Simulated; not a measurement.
MgO under load (space group I4/mmm), r2SCAN, rigid bands. Condition of this run: biaxial stress in (001) of -6 GPa (compression positive) (the target of the relaxation). Band gap 5.29 eV, N_c = 5.49e18 cm⁻³ and N_v = 1.72e20 cm⁻³ at 300 K, conductivity masses along x (a = (0.00, 2.15, 2.08) Å; b = (2.15, 0.00, 2.08) Å; c = (2.15, 2.15, 0.00) Å) of 0.355 mₑ (electrons) and 2.14 mₑ (holes). Take k_BT = 0.02585 eV.

### Question
A film of it is 2 nm thick, with its normal along the direction named. Estimate the confinement energies in an infinite well.

### Answer
ħ²π²/(2m t²) = 0.376 eV·nm²/(m/mₑ × t²) gives 265 meV for electrons and 43.9 meV for holes, so the gap would widen to about 5.60 eV. Finite barriers and nonparabolic bands lower this, and with several valleys or bands the heaviest mass along the normal sets the lowest level, not this average.

### Question
Find the intrinsic carrier density and the intrinsic Fermi level.

### Answer
n_i = √(N_c N_v) exp(−E_g/2k_BT) = 3.07e19 × exp(−102.31) = 1.1e-25 cm⁻³. The level lies (k_BT/2) ln(N_v/N_c) = 45 meV from mid-gap (positive towards the conduction band). Each 0.1 eV added to the gap lowers n_i by a factor of 6.9.

### Question
What thermal injection velocity √(2k_BT/πm) limits a ballistic channel along the direction named?

### Answer
9.03e6 cm/s for electrons and 3.68e6 cm/s for holes, a ratio of √(m_h/m_e) = 2.46, for dilute carriers.

Rigid bands with the computed gap; masses take one relaxation time for all states. Spin-orbit coupling is left out. Geometry: cell and atoms relaxed with PBEsol.
